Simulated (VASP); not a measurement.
# ZnS: band gap against strain

ZnS (zinc blende, F-43m, 19.199 Å³/atom and stress up to 0.22 GPa in the relaxed cell, cube axes along x, y and z) under an equal strain ε along x and y, with z held. PBEsol in VASP (plane waves, PAW), 480 eV, 10×10×10 Γ-centred mesh, Gaussian smearing 0.05 eV; ions are relaxed, or left where forces stay under 0.02 eV/Å, within the symmetry of each cell. Gaps are the smallest on the run's k-mesh, which can miss an edge that lies off it, without spin-orbit coupling; in all rows the valence edge lies at Γ and the conduction edge at Γ.

Here s stands for strain and Eg for gap.

| strain (%) | gap (eV) |
|---|---|
| 0.00 | 2.096 |
| 0.50 | 2.040 |
| 1.00 | 1.986 |
| 1.50 | 1.932 |
| 3.00 | ? |

**Question.** Using a straight line, estimate the missing Eg at s = 3.00 from the other rows, showing the fit.

**Answer.** Means: s 0.75000, Eg 2.0135. About the means, the sum of products is -0.13650 and the sum of squares of s is 1.2500; the slope is their ratio. Least squares gives Eg = 2.0954 - 0.10920·s. Residuals (row less fit): 0.0006, -0.0008, -0.0002, 0.0004; standard error 0.0008 (degrees of freedom: 2). Over these rows the gap moves by -10.92 ± 0.07 eV per unit strain. At the withheld row, Eg = 2.0954 - 0.10920 × 3.0 = 1.7678 eV. The calculation gives 1.775 eV, 0.0072 eV above the prediction (2.2 % of the range of Eg in the table). The row lies outside the fitted rows, so this is an extrapolation. From the scatter of the fitted rows alone, a prediction at this place has a standard error of 0.0018 eV, so the miss is 4.0 times that.

A polynomial of degree 2 through the 6 other runs of the series gives 1.775 there, so most of the miss is curvature that the fit leaves out. Rows are the converged runs of the series near zero and its far end; series whose fitted rows scatter by over a few per cent of the range, as at a crossing or softening among them, aren't shown in this form, nor equations of state whose B0' disagrees with the runs' pressures. Most that stay on the fit to the last digits aren't either.
